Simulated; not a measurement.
Consider BAs in the zinc blende structure (space group F-43m, No. 216; a = 4.809 Å). Axes: x, y, z lie along the cube axes.

All numbers come from PBE (PAW; 420 eV plane waves; no spin-orbit coupling).

Before the change:

The smallest direct gap is 3.26 eV and the band gap comes out as 1.21 eV. The valence-band top at Γ is 0.00, 0.00, 0.00 eV.

It is then changed as follows: the cell is stretched by 0.50 % along z with no lateral relaxation; the atoms relax in the strained cell.

**Question.** Predict the new smallest direct gap.

**Answer.** The smallest direct gap shrinks by 0.033 eV, from 3.26 eV to 3.22 eV.

**Question.** How does this affect the band gap?

**Answer.** The band gap drops by 0.03 eV to 1.18 eV.

**Question.** Predict the new valence-band top at Γ.

**Answer.** The valence-band top at Γ (three highest levels, from the VBM) goes from 0.00, 0.00, 0.00 eV to 0.00, 0.00, -0.05 eV.

Semilocal Kohn–Sham gaps tend to fall short of experiment. Stability against distortions was not tested.
